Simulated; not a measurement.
Consider CaTiO₃ in the cubic perovskite structure (space group Pm-3m, No. 221; a model cell).

```yaml
crystal:
  lattice:
    - [3.88239, 0.00000, 0.00000]
    - [0.00000, 3.88239, 0.00000]
    - [0.00000, 0.00000, 3.88239]
  atoms:
    - { symbol: Ca, position: [0.00000, 0.00000, 0.00000] }
    - { symbol: Ti, position: [0.50000, 0.50000, 0.50000] }
    - { symbol: O, position: [0.00000, 0.50000, 0.50000] }
    - { symbol: O, position: [0.50000, 0.50000, 0.00000] }
    - { symbol: O, position: [0.50000, 0.00000, 0.50000] }
```

Level of theory: PBE (PAW; 420 eV plane waves; no spin-orbit coupling), earlier PAW set.

One change was made to it. Results:

```json
[
 {"quantity": "band gap", "base": "1.90 eV", "after": "2.31 eV"},
 {"quantity": "shortest interatomic distance", "base": "3.668 bohr", "after": "3.319 bohr"},
 {"quantity": "smallest direct gap", "base": "2.34 eV", "after": "2.37 eV"},
 {"quantity": "width of the top valence band", "base": "1.04 eV", "after": "1.41 eV"}
]
```

Q: Name the change that was made.
(A) pressure 7 GPa
(B) pressure 3 GPa
(C) pressure 50 GPa
(D) pressure −2 GPa
(E) pressure 100 GPa

A: E, pressure 100 GPa. For comparison, the band gap in the other runs: pressure −2 GPa gives 1.87 eV; pressure 7 GPa gives 1.96 eV; pressure 50 GPa gives 2.20 eV; pressure 3 GPa gives 1.93 eV.

Load acts through the strain it causes; cell and atoms are relaxed under it. No phonon test of stability was made. Competing high-pressure phases were not computed. All final runs are without spin polarisation. Many cubic perovskites are stable only at high temperature; tilts and polar distortions were not tested.
